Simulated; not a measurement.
Seebeck coefficient (μV/K, mean over directions) of p-type LiCl (Fm-3m) against carrier density, PBEsol, rigid bands. Computed gap 6.35 eV; densities at which minority carriers matter at this gap, or further valleys turn the trend, are left out. Conductivity mass 1.67 mₑ (harmonic mean over directions), N_v = 8.8e20 cm⁻³ at 300 K.

```tsv
hole density	300 K	500 K
1e16 cm⁻³	1163	1219
1e17 cm⁻³	964	1021
1e18 cm⁻³	766	822
3e18 cm⁻³	671	727
1e19 cm⁻³	568	624
3e19 cm⁻³	(withheld)	529
1e20 cm⁻³	(withheld)	426
3e20 cm⁻³	276	(withheld)
1e21 cm⁻³	177	231
```

Task: Complete the blanks.

Result: 
- 3e19 cm⁻³, 300 K: 473
- 1e20 cm⁻³, 300 K: 370
- 3e20 cm⁻³, 500 K: 332

Rigid bands with a gap fixed in temperature, one relaxation time for all states, no polarons or phonon drag, and whether or not such doping can be reached. Spin-orbit coupling is left out; where it splits the top of the valence band, N_v and the p-type Seebeck coefficient come out somewhat high without it.
